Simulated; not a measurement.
The reference is CoSi$_{2}$ (space group Fm-3m, No. 225; non-magnetic).

```
CELL_PARAMETERS angstrom
      0.00000     2.65634     2.65634
      2.65634     0.00000     2.65634
      2.65634     2.65634     0.00000
ATOMIC_POSITIONS crystal
  Co 0.00000 0.00000 0.00000
  Si 0.25000 0.25000 0.25000
  Si 0.75000 0.75000 0.75000
```

The other end (x = 1) is TlSi$_{2}$ in the fluorite structure (space group Fm-3m, No. 225; a hypothetical phase, not in the database extracts checked): 23.56 Å³/atom, gap zero; this end may not be an ambient phase.

All numbers come from PBEsol (plane waves to 420 eV, PAW, scalar-relativistic without spin-orbit coupling), earlier PAW set.

Base values:

```
Property           Result
---------------  --------
Band gap             zero
Volume per atom  12.50 Å³
```

The change: a fraction x = 0.5 of the Co sites is given to Tl, ordered in a cell of 12 atoms (starting symmetry P4/nmm) and fully relaxed.

Tabulated Pauling electronegativity and covalent radius: Co 1.88, 1.26 Å; Tl 1.62, 1.45 Å.

Starting cell:

```yaml
crystal:
  lattice:
    - [0.00000, -3.00150, -3.00150]
    - [0.00000, -3.00150, 3.00150]
    - [-12.00600, 0.00000, 0.00000]
  atoms:
    - { symbol: Tl, position: [0.00000, 0.00000, 0.00000] }
    - { symbol: Co, position: [0.50000, 0.50000, 0.75000] }
    - { symbol: Co, position: [0.00000, 0.00000, 0.50000] }
    - { symbol: Tl, position: [0.50000, 0.50000, 0.25000] }
    - { symbol: Si, position: [0.50000, 0.00000, 0.87500] }
    - { symbol: Si, position: [0.00000, 0.50000, 0.62500] }
    - { symbol: Si, position: [0.50000, 0.00000, 0.37500] }
    - { symbol: Si, position: [0.00000, 0.50000, 0.12500] }
    - { symbol: Si, position: [0.50000, 0.00000, 0.62500] }
    - { symbol: Si, position: [0.00000, 0.50000, 0.37500] }
    - { symbol: Si, position: [0.50000, 0.00000, 0.12500] }
    - { symbol: Si, position: [0.00000, 0.50000, 0.87500] }
```

Problem. Predict the new band gap.

Solution. The band gap stays zero.

Problem. What happens to the mean first-shell distances?

Solution. The mean first-shell distances comes out as Co–Si 2.285 Å (end compound 2.300 Å), Tl–Si 3.049 Å (end compound 2.842 Å).

Problem. Estimate the effect on the volume per atom.

Solution. The volume per atom grows by 4.587 Å³ to 17.08 Å³.

Problem. How does this affect the mixing energy?

Solution. The mixing energy amounts to -0.21 eV/atom (to 0.01 eV only: unlike meshes or grids) (against an end that may be hypothetical).

Each cell is one ordered arrangement of few atoms, which overstates ordering effects compared with a random alloy. Whether these cells are dynamically stable was not tested. Starting moments died away, wholly or in part, for x(Tl) = 0.5, 12 atoms, P4/nmm and the base; another magnetic solution may exist. All final runs are without spin polarisation. An odd electron count without spin: CoSi2 and TlSi2. Under x(Tl) = 0.5, 12 atoms, P4/nmm the cell changed shape so far that it is another structure.

The program is an electronic-structure code.
